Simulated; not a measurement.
## Pressure series in LaFePO

The parent structure is LaFePO (space group P4/nmm, No. 129; non-magnetic; a cell from a computed database, its experimental status unchecked).

Space group P4/nmm, origin choice 1 (No. 129); a = b = 3.8825 Å, c = 8.3755 Å, α = β = γ = 90.00°

| atom | site | symmetry | x | y | z |
|---|---|---|---|---|---|
| La | 2c | 4mm | 0.5000 | 0.0000 | 0.1529 |
| Fe | 2b | -4m2 | 0.5000 | 0.5000 | 0.5000 |
| P | 2c | 4mm | 0.0000 | 0.5000 | 0.3756 |
| O | 2a | -4m2 | 0.0000 | 0.0000 | 0.0000 |

Cell and atoms are relaxed at each pressure.

Level of theory: PBEsol (PAW; 420 eV plane waves; no spin-orbit coupling).

Notes on the quantities. enthalpy: H = E + PV relative to the base's energy.

```json
[
 {"case": "base", "shortest interatomic distance": "2.203 Å", "density": "6.36 g/cm³", "enthalpy": "–", "c/a ratio": "2.157"},
 {"case": "pressure −2 GPa", "shortest interatomic distance": "2.210 Å", "density": "6.24 g/cm³", "enthalpy": "-0.20 eV/atom", "c/a ratio": "2.170"},
 {"case": "pressure −1 GPa", "shortest interatomic distance": "2.207 Å", "density": "6.30 g/cm³", "enthalpy": "-0.10 eV/atom", "c/a ratio": "2.164"},
 {"case": "pressure 0.3 GPa", "shortest interatomic distance": "2.202 Å", "density": "6.38 g/cm³", "enthalpy": "+0.03 eV/atom", "c/a ratio": "2.155"},
 {"case": "pressure 0.7 GPa", "shortest interatomic distance": "2.201 Å", "density": "6.40 g/cm³", "enthalpy": "+0.07 eV/atom", "c/a ratio": "2.152"},
 {"case": "pressure 1.5 GPa", "shortest interatomic distance": "2.198 Å", "density": "6.44 g/cm³", "enthalpy": "+0.15 eV/atom", "c/a ratio": "2.148"},
 {"case": "pressure 3 GPa", "shortest interatomic distance": "2.194 Å", "density": "6.52 g/cm³", "enthalpy": "+0.29 eV/atom", "c/a ratio": "2.138"},
 {"case": "pressure 5 GPa", "shortest interatomic distance": "2.188 Å", "density": "6.62 g/cm³", "enthalpy": "+0.48 eV/atom", "c/a ratio": "2.127"},
 {"case": "pressure 7.5 GPa", "shortest interatomic distance": "2.181 Å", "density": "6.75 g/cm³", "enthalpy": "+0.72 eV/atom", "c/a ratio": "2.113"},
 {"case": "pressure 10 GPa", "shortest interatomic distance": "2.174 Å", "density": "6.86 g/cm³", "enthalpy": "+0.95 eV/atom", "c/a ratio": "2.100"}
]
```

Load acts through the strain it causes; cell and atoms are relaxed under it. No phonon test of stability was made. Competing high-pressure phases were not computed. Seeded moments were not kept for the base. No Hubbard U is applied and the magnetic state is the run's own (LaFePO not spin-polarised; LaFePO non-magnetic); other magnetic orders, which need larger cells, were not tried and can change the gap. The final runs are not spin-polarised.
